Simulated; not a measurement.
Model: Si(100) 2x1 dimer surface, one row of 4 dimers, 5 layers, bottom layer H-capped and fixed, every top atom capped by H; cell 7.7 x 15.3 Å; two neighbouring H replaced by OH; about 5 Å thick over the host's atoms, 24 atoms held; the lower dihydride is canted and the layers over it are shifted sideways by a few tenths of an Å, alike in all states. These are PBE-D3(BJ) (plane waves to 420 eV, PAW) values and carry that method's errors. Sampling: 2x1x1 k points. The slab states were run without spin polarisation. Slab thickness, cell and mesh are as stated and are not converged limits. Electronic energies at 0 K: ends relaxed, saddle points by climbing-image NEB or a search from the band's top, no zero-point energy. The program's default check of the saddle order raised no doubt, which doesn't prove first order. The ends were relaxed from one prepared geometry each.

Structure at the top of the path for: H2O attacks the fragment of TMG (twice exchanged) and alkane forms, starting from the surface left by an earlier step (the surface fragment of TMG exchanges a second ligand with a neighbouring O-H group), after CH4 has left.

```yaml
crystal:
  lattice:
    - [7.66716, 0.00000, 0.00000]
    - [0.00000, 15.33432, 0.00000]
    - [0.00000, 0.00000, 27.50000]
  atoms:
    - { symbol: Si, position: [0.21824, 0.04196, 0.27657] }
    - { symbol: Si, position: [0.21837, 0.29267, 0.27624] }
    - { symbol: Si, position: [0.53181, 0.04192, 0.27656] }
    - { symbol: Si, position: [0.53187, 0.29252, 0.27639] }
    - { symbol: Si, position: [0.13820, 0.16708, 0.23233] }
    - { symbol: Si, position: [0.13940, 0.41791, 0.23194] }
    - { symbol: Si, position: [0.61166, 0.16706, 0.23232] }
    - { symbol: Si, position: [0.61099, 0.41785, 0.23217] }
    - { symbol: Si, position: [0.37496, 0.16101, 0.17839] }
    - { symbol: Si, position: [0.37541, 0.41147, 0.17819] }
    - { symbol: Si, position: [0.87494, 0.16564, 0.18680] }
    - { symbol: Si, position: [0.87500, 0.41550, 0.18687] }
    - { symbol: Si, position: [0.37499, 0.03513, 0.13042] }
    - { symbol: Si, position: [0.37504, 0.28528, 0.13041] }
    - { symbol: Si, position: [0.87500, 0.04079, 0.13601] }
    - { symbol: Si, position: [0.87498, 0.29085, 0.13595] }
    - { symbol: Si, position: [0.12500, 0.06250, 0.08644] }
    - { symbol: Si, position: [0.12500, 0.31250, 0.08644] }
    - { symbol: Si, position: [0.62500, 0.06250, 0.08644] }
    - { symbol: Si, position: [0.62500, 0.31250, 0.08644] }
    - { symbol: H, position: [0.10931, 0.02534, 0.03636] }
    - { symbol: H, position: [0.12448, 0.15942, 0.07912] }
    - { symbol: H, position: [0.10930, 0.27535, 0.03636] }
    - { symbol: H, position: [0.12444, 0.40943, 0.07914] }
    - { symbol: H, position: [0.64066, 0.02534, 0.03637] }
    - { symbol: H, position: [0.62555, 0.15942, 0.07913] }
    - { symbol: H, position: [0.64067, 0.27534, 0.03636] }
    - { symbol: H, position: [0.62563, 0.40943, 0.07915] }
    - { symbol: H, position: [0.60172, 0.04083, 0.32760] }
    - { symbol: H, position: [0.14835, 0.04084, 0.32762] }
    - { symbol: H, position: [0.14783, 0.29184, 0.32726] }
    - { symbol: H, position: [0.60194, 0.29148, 0.32741] }
    - { symbol: Si, position: [0.20820, 0.54189, 0.27937] }
    - { symbol: Si, position: [0.21822, 0.79126, 0.27624] }
    - { symbol: Si, position: [0.54133, 0.54185, 0.27954] }
    - { symbol: Si, position: [0.53180, 0.79119, 0.27620] }
    - { symbol: Si, position: [0.13890, 0.66586, 0.23209] }
    - { symbol: Si, position: [0.13825, 0.91675, 0.23234] }
    - { symbol: Si, position: [0.61098, 0.66568, 0.23210] }
    - { symbol: Si, position: [0.61178, 0.91672, 0.23233] }
    - { symbol: Si, position: [0.37496, 0.65991, 0.17821] }
    - { symbol: Si, position: [0.37500, 0.91077, 0.17838] }
    - { symbol: Si, position: [0.87494, 0.66562, 0.18677] }
    - { symbol: Si, position: [0.87502, 0.91543, 0.18678] }
    - { symbol: Si, position: [0.37503, 0.53490, 0.12999] }
    - { symbol: Si, position: [0.37500, 0.78483, 0.13045] }
    - { symbol: Si, position: [0.87497, 0.54073, 0.13601] }
    - { symbol: Si, position: [0.87499, 0.79067, 0.13592] }
    - { symbol: Si, position: [0.12500, 0.56250, 0.08644] }
    - { symbol: Si, position: [0.12500, 0.81250, 0.08644] }
    - { symbol: Si, position: [0.62500, 0.56250, 0.08644] }
    - { symbol: Si, position: [0.62500, 0.81250, 0.08644] }
    - { symbol: H, position: [0.10931, 0.52534, 0.03636] }
    - { symbol: H, position: [0.12448, 0.65942, 0.07912] }
    - { symbol: H, position: [0.10930, 0.77535, 0.03636] }
    - { symbol: H, position: [0.12444, 0.90943, 0.07914] }
    - { symbol: H, position: [0.64066, 0.52534, 0.03637] }
    - { symbol: H, position: [0.62555, 0.65942, 0.07913] }
    - { symbol: H, position: [0.64067, 0.77534, 0.03636] }
    - { symbol: H, position: [0.62563, 0.90943, 0.07915] }
    - { symbol: H, position: [0.14814, 0.79005, 0.32734] }
    - { symbol: H, position: [0.60208, 0.78999, 0.32730] }
    - { symbol: O, position: [0.65567, 0.54081, 0.33079] }
    - { symbol: O, position: [0.09272, 0.53994, 0.33041] }
    - { symbol: Ga, position: [0.87379, 0.54454, 0.35537] }
    - { symbol: C, position: [0.87964, 0.64562, 0.41099] }
    - { symbol: H, position: [0.77723, 0.65664, 0.43822] }
    - { symbol: H, position: [0.00702, 0.66757, 0.42427] }
    - { symbol: H, position: [0.84467, 0.68988, 0.38078] }
    - { symbol: O, position: [0.88326, 0.47249, 0.41407] }
    - { symbol: H, position: [0.89096, 0.55556, 0.42159] }
    - { symbol: H, position: [0.99759, 0.44549, 0.41752] }
```

```json
{
 "forward_barrier": "1.30 eV",
 "backward_barrier": "1.23 eV",
 "path_length": "6.69 Å",
 "band_iterations": "7",
 "movable_images": "5",
 "Barrier without the D3 term at these geometries": "1.29 eV",
 "cost_of_this_run": "about 70 core-minutes (a rough figure)"
}
```

Here TMG is trimethylgallium.
